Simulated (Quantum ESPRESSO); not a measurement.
## Quantum ESPRESSO run on BaInGe (P3m1, 3 atoms in the cell): self-consistent single point

Method of the run: LDA (PZ), GBRV 1.5 ultrasoft (LDA) pseudopotentials (plane waves; Quantum ESPRESSO 7.5).

The input file:

```fortran
&CONTROL
   calculation = 'scf',
   prefix = 'pwscf',
   outdir = './out',
   pseudo_dir = './',
   tprnfor = .true.,
   tstress = .true.,
/
&SYSTEM
   ibrav = 0,
   nat = 3,
   ntyp = 3,
   ecutwfc = 50,
   ecutrho = 250,
   occupations = 'smearing',
   smearing = 'mp',
   degauss = 0.0099958,
/
&ELECTRONS
   conv_thr = 1.0e-11,
/
ATOMIC_SPECIES
Ba   137.3270  ba_lda_v1.uspp.F.UPF
In   114.8180  in_lda_v1.4.uspp.F.UPF
Ge    72.6300  ge_lda_v1.4.uspp.F.UPF
ATOMIC_POSITIONS {crystal}
Ba    0.0000000000    0.0000000000    0.0067400000
In    0.3333333333    0.6666666667    0.5355600000
Ge    0.6666666667    0.3333333333    0.4577000000
K_POINTS {automatic}
8 8 7  0 0 0
CELL_PARAMETERS {bohr}
   8.9456178954     0.0000000000     0.0000000000
  -4.4728089477     7.7471323499     0.0000000000
   0.0000000000     0.0000000000     9.6702860489
```

Log, with long lists cut:

```
     Message from routine setup:
     using ibrav=0 with symmetry is DISCOURAGED, use correct ibrav instead
     G-vector sticks info
     --------------------
     sticks:   dense  smooth     PW     G-vecs:    dense   smooth      PW
     Sum        1381    1111    313                44785    31993    4931

     bravais-lattice index     =            0
     lattice parameter (alat)  =       8.9456  a.u.
     unit-cell volume          =     670.1787 (a.u.)^3
     number of atoms/cell      =            3
     number of atomic types    =            3
     number of electrons       =        37.00
     number of Kohn-Sham states=           23
     kinetic-energy cutoff     =      50.0000  Ry
     charge density cutoff     =     250.0000  Ry
     scf convergence threshold =      1.0E-11
     mixing beta               =       0.7000
     number of iterations used =            8  plain     mixing
     Exchange-correlation=  SLA  PZ   NOGX NOGC
                           (   1   1   0   0   0   0   0)

     crystal axes: (cart. coord. in units of alat)
               a(1) = (   1.000000   0.000000   0.000000 )
               a(2) = (  -0.500000   0.866025   0.000000 )
               a(3) = (   0.000000   0.000000   1.081008 )

     reciprocal axes: (cart. coord. in units 2 pi/alat)
               b(1) = (  1.000000  0.577350 -0.000000 )
               b(2) = (  0.000000  1.154701  0.000000 )
               b(3) = (  0.000000 -0.000000  0.925062 )

     ./ba_lda_v1.uspp.F.UPF
     Pseudo is Ultrasoft + core correction, Zval = 10.0
     Using radial grid of  907 points,  7 beta functions with:
     Q(r) pseudized with  6 coefficients,  rinner =    1.700   1.700   1.700
                                                       1.700   1.700   1.700
                                                       1.700

     ./in_lda_v1.4.uspp.F.UPF
     Pseudo is Ultrasoft + core correction, Zval = 13.0
     Using radial grid of  889 points,  6 beta functions with:
     Q(r) pseudized with  6 coefficients,  rinner =    1.400   1.400   1.400
                                                       1.400   1.400

     ./ge_lda_v1.4.uspp.F.UPF
     Pseudo is Ultrasoft + core correction, Zval = 14.0
     Using radial grid of  873 points,  6 beta functions with:
     Q(r) pseudized with  8 coefficients,  rinner =    1.400   1.400   1.400
                                                       1.400   1.400

     atomic species   valence    mass     pseudopotential
     Ba               10.00   137.32700     Ba( 1.00)
     In               13.00   114.81800     In( 1.00)
     Ge               14.00    72.63000     Ge( 1.00)

      6 Sym. Ops. (no inversion) found

   Cartesian axes

     site n.     atom                  positions (alat units)
         1        Ba     tau(   1) = (   0.0000000   0.0000000   0.0072860  )
         2        In     tau(   2) = (  -0.0000000   0.5773503   0.5789447  )
         3        Ge     tau(   3) = (   0.5000000   0.2886751   0.4947774  )

     number of k points=    55  Methfessel-Paxton smearing, width (Ry)=  0.0100
                       cart. coord. in units 2pi/alat
        k(    1) = (   0.0000000   0.0000000   0.0000000), wk =   0.0044643
        k(    2) = (   0.0000000   0.0000000   0.1321518), wk =   0.0089286
        k(    3) = (   0.0000000   0.0000000   0.2643035), wk =   0.0089286
   [... 52 lines left out ...]

     Dense  grid:    44785 G-vectors     FFT dimensions: (  45,  45,  50)

     Smooth grid:    31993 G-vectors     FFT dimensions: (  45,  45,  45)

     Initial potential from superposition of free atoms

     starting charge      35.4866, renormalised to      37.0000

     negative rho (up, down):  1.034E-01 0.000E+00

     Self-consistent Calculation

     iteration #  1     ecut=    50.00 Ry     beta= 0.70
     Davidson diagonalization with overlap
     ethr =  1.00E-02,  avg # of iterations =  2.3

     negative rho (up, down):  9.127E-02 0.000E+00

     total energy              =    -416.10929081 Ry
     estimated scf accuracy    <       1.30625255 Ry

     iteration #  2     ecut=    50.00 Ry     beta= 0.70
     Davidson diagonalization with overlap
     ethr =  3.53E-03,  avg # of iterations =  2.2

     negative rho (up, down):  9.102E-02 0.000E+00

     total energy              =    -416.52349828 Ry
     estimated scf accuracy    <       0.54054427 Ry

     iteration #  3     ecut=    50.00 Ry     beta= 0.70
     Davidson diagonalization with overlap
     ethr =  1.46E-03,  avg # of iterations =  2.1

     negative rho (up, down):  9.097E-02 0.000E+00

     total energy              =    -416.64996499 Ry
     estimated scf accuracy    <       0.02601303 Ry

   [... 8 blocks of this kind left out ...]

     iteration # 12     ecut=    50.00 Ry     beta= 0.70
     Davidson diagonalization with overlap
     ethr =  1.38E-13,  avg # of iterations =  4.1

     negative rho (up, down):  9.062E-02 0.000E+00

     total energy              =    -416.65461082 Ry
     estimated scf accuracy    <          1.1E-11 Ry

     iteration # 13     ecut=    50.00 Ry     beta= 0.70
     Davidson diagonalization with overlap
     ethr =  1.00E-13,  avg # of iterations =  2.0

     negative rho (up, down):  9.062E-02 0.000E+00

     End of self-consistent calculation

          k = 0.0000 0.0000 0.0000 (  3975 PWs)   bands (ev):

   -20.1628 -16.4504 -16.4504 -16.4083 -16.4083 -16.4011  -6.4870  -6.4870
    -6.4465  -6.3984  -6.3984  -5.3857  -5.1857  -5.1857  -1.4492   5.7745
     6.9655   6.9655   7.3122   8.1950  10.6818  10.6819  11.4691

          k = 0.0000 0.0000 0.1322 (  3994 PWs)   bands (ev):

   -20.1622 -16.4504 -16.4504 -16.4083 -16.4083 -16.4011  -6.4856  -6.4856
    -6.4461  -6.4006  -6.4006  -5.4249  -5.1834  -5.1834  -1.3515   5.5700
     6.9614   7.0326   7.0326   8.7881  10.1279  10.1279  11.4025

   [... 53 blocks of this kind left out ...]

     the Fermi energy is     8.0056 ev

!    total energy              =    -416.65461082 Ry
     estimated scf accuracy    <          9.8E-14 Ry
     smearing contrib. (-TS)   =       0.00003511 Ry
     internal energy E=F+TS    =    -416.65464593 Ry

     The total energy is F=E-TS. E is the sum of the following terms:
     one-electron contribution =    -225.77222076 Ry
     hartree contribution      =     138.83024296 Ry
     xc contribution           =    -122.07348452 Ry
     ewald contribution        =    -207.63918361 Ry

     convergence has been achieved in  13 iterations

     negative rho (up, down):  9.062E-02 0.000E+00

     Forces acting on atoms (cartesian axes, Ry/au):

     atom    1 type  1   force =     0.00000000    0.00000000    0.00037642
     atom    2 type  2   force =     0.00000000   -0.00000000    0.00398094
     atom    3 type  3   force =     0.00000000   -0.00000000   -0.00435736

     Total force =     0.005914     Total SCF correction =     0.000001

     negative rho (up, down):  9.062E-02 0.000E+00
          total   stress  (Ry/bohr**3)                   (kbar)     P=      -44.17
  -0.00034469   0.00000000   0.00000000          -50.71        0.00        0.00
   0.00000000  -0.00034469   0.00000000            0.00      -50.71        0.00
   0.00000000   0.00000000  -0.00021138            0.00        0.00      -31.10

   JOB DONE.
```

The run converged in 13 iterations.

The starting cell comes from a database of computed structures (which also holds hypothetical and non-ambient phases and stackings), without a prior relaxation at this level. Its lattice was rescaled by a random factor within 2.5 % of one. With a pressure of about -4 GPa the cell is away from its equilibrium volume at this level.

Cost on one core of a shared machine: roughly 2 min.
